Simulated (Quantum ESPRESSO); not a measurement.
Troubleshooting Quantum ESPRESSO: a failed run on Ge2W (Pnma, 12 atoms in the cell). The aim is a self-consistent single point with DFT, LDA (PZ), plane waves, PSlibrary ultrasoft (LDA) pseudopotentials.

Cell that was meant: a = 6.3780 Å, b = 3.4686 Å, c = 8.5431 Å, α = 90.00°, β = 90.00°, γ = 90.00°.

Part of the input:

```fortran
   occupations = 'smearing'
   smearing = 'gauss'
   degauss = 0.0073499
   input_dft = 'scan'
/
&electrons
   conv_thr = 1e-10
```

Log, with long lists cut:

```
 %%%%%%%%%%%%%%%%%%%%%%%%%%%%%%%%%%%%%%%%%%%%%%%%%%%%%%%%%%%%%%%%%%%%%%%%%%%%%%
     Error in routine set_dft_from_name (2):
     libxc needed for this functional
 %%%%%%%%%%%%%%%%%%%%%%%%%%%%%%%%%%%%%%%%%%%%%%%%%%%%%%%%%%%%%%%%%%%%%%%%%%%%%%

     stopping ...
```

Q: Read the log: what does the program object to, and what is the fix?

A: The fault is a functional that needs a library missing from this build. The functional is available through Libxc alone, and this build has none. As LDA is the aim, the fix is to remove the `input_dft` line, so that the functional is read from the pseudopotentials. A build with Libxc wouldn't be enough here: SCAN is a meta-GGA, which Quantum ESPRESSO runs with norm-conserving pseudopotentials, not with ultrasoft ones. The program stopped before any SCF iteration.

The sound input it was made from differs as follows (other fixes are possible):
```diff
-   input_dft = 'scan'
```

With that input, the run converged in 13 iterations: free energy E − TS -9892.8879 eV; Fermi level (on the code's own zero) 13.76 eV; pressure -5.58 GPa; largest force (vector length) 0.138 eV/Å (DFT, LDA (PZ), plane waves, PSlibrary ultrasoft (LDA) pseudopotentials).

On the sound input: the starting cell comes from a database of computed structures (which also holds hypothetical and non-ambient phases and stackings), without a prior relaxation at this level. Spin polarisation is off. With a pressure of about -6 GPa the cell is away from its equilibrium volume at this level.
